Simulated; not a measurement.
**Point defect W interstitial in alpha quartz**

Computed with PBE, PAW (plane waves to 420 eV). The supercell holds 72 host sites (2×2×2 repeats of the unit cell), with a 2×2×2 Γ-centred k-point sampling for the final energies. Site at the start: void with 6O2Si nearest. Finite-size correction: monopole term and site-potential alignment. Dielectric constants: PBE linear response of the host. Host gap at this level: 5.68 eV. These values are not converged in cell size to better than tenths of an eV. The semilocal functional narrows the gap, so deep levels can fall outside it. Spin–orbit coupling is left out, which matters for these heavy elements. Each state is the lowest found from its start.

Formation energies E_f are given with the Fermi level at the valence-band maximum. Chemical conditions: Si-rich (Δμ(W) = -1.02 eV, bounded by tetragonal WSi2; only phases computed here count, gases as isolated molecules at 0 K). Reference phases: W: bcc W.

In at least one state atoms left their starting sites on relaxation (a large move, or an atom on the emptied site), so the name describes the start.

The name describes the start; the neighbours show where the atoms ended.

Charges from +2 to −1 were run; one beyond them could lie lower near a band edge.

| charge | moment (μB) | point group | largest move off a lattice site (Å) | neighbours of the last W atom of the defect at the end (Å) | image correction with alignment (eV) | E_f, Si-rich (eV) | above the lowest spin state (eV) |
|---|---|---|---|---|---|---|---|
| +2 | not spin-polarised | C1 | 1.22 | O 1.80, O 1.85, O 2.12, O 2.29, Si 2.43, O 2.93, Si 2.96 | 2.50 | 4.10 | 0.00 |
| +2 | 2.0 | C1 | 1.17 | O 1.88, O 2.18, O 2.19, O 2.30, O 2.30, Si 2.40, Si 2.74 | 2.47 | 4.36 | 0.26 |
| +1 | 3.0 | C1 | 1.11 | O 2.00, O 2.19, O 2.21, O 2.29, Si 2.35, O 2.65, Si 2.74 | 0.86 | 6.26 | 0.00 |
| +1 | 1.0 | C1 | 0.98 | O 1.91, O 2.24, O 2.26, Si 2.31, O 2.31, O 2.48 | 0.85 | 6.52 | 0.25 |
| 0 | 2.0 | C1 | 1.26 | O 2.03, O 2.21, O 2.22, Si 2.30, O 2.31 | 0.00 | 10.25 | 0.00 |
| 0 | not spin-polarised | C1 | 1.23 | O 2.00, Si 2.25, O 2.28, O 2.29, O 2.31, Si 2.70, O 2.76 | 0.00 | 10.86 | 0.61 |
| −1 | 1.0 | C1 | 1.66 | O 1.95, O 1.98, Si 2.19, O 2.50, O 2.51 | -0.05 | 14.45 | 0.00 |
| −1 | 1.0 | C1 | 1.66 | O 1.95, O 1.98, Si 2.19, O 2.50, O 2.51 | -0.05 | 14.45 | 0.00 |

Point groups are those of the whole cell at tolerances of 0.03 and 0.1 Å ("near" where only the looser one holds); none is given for unsettled states.

Starting moments that weren't kept: charge +2 began with 4 μB and ended with 2.0; charge +1 began with 5 μB and ended with 3.0; charge 0 began with 4 μB and ended with 2.0; charge −1 began with 3 μB and ended with 1.0.

Transition levels above the valence-band maximum: ε(+2/+1) = 2.16 eV; ε(+1/0) = 3.99 eV; ε(0/−1) = 4.20 eV. On the lower envelope of the bound states, inside the gap: (+2/+1) at 2.16 eV; (+1/0) at 3.99 eV; (0/−1) at 4.20 eV.

Flagged in the runs: a doubtful potential alignment, a host whose relaxation on this sampling wasn't shown to rest, a strain field that reaches the edge of the cell.
